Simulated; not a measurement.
Consider Rh in the fcc (Cu type) structure (space group Fm-3m, No. 225; relaxed with 0.1 eV smearing).

```
CELL_PARAMETERS angstrom
      0.00000     1.91600     1.91600
      1.91600     0.00000     1.91600
      1.91600     1.91600     0.00000
ATOMIC_POSITIONS crystal
  Rh 0.00000 0.00000 0.00000
```

Cartesian axes are those of the cell as printed.

Computed with PBE/PAW, no SOC.

The change: biaxial strain −1.10 %, plane normal [110], relaxed out of plane (Cartesian); in-plane vectors clamped, the third vector and the atoms free.

Question: Predict the new out-of-plane strain.

Answer: The out-of-plane strain is +0.72 %.

Question: Predict the new in-plane stress.

Answer: The mean in-plane stress (compression positive) amounts to +6.1 GPa.

Whether these cells are dynamically stable was not tested. The final runs are not spin-polarised.
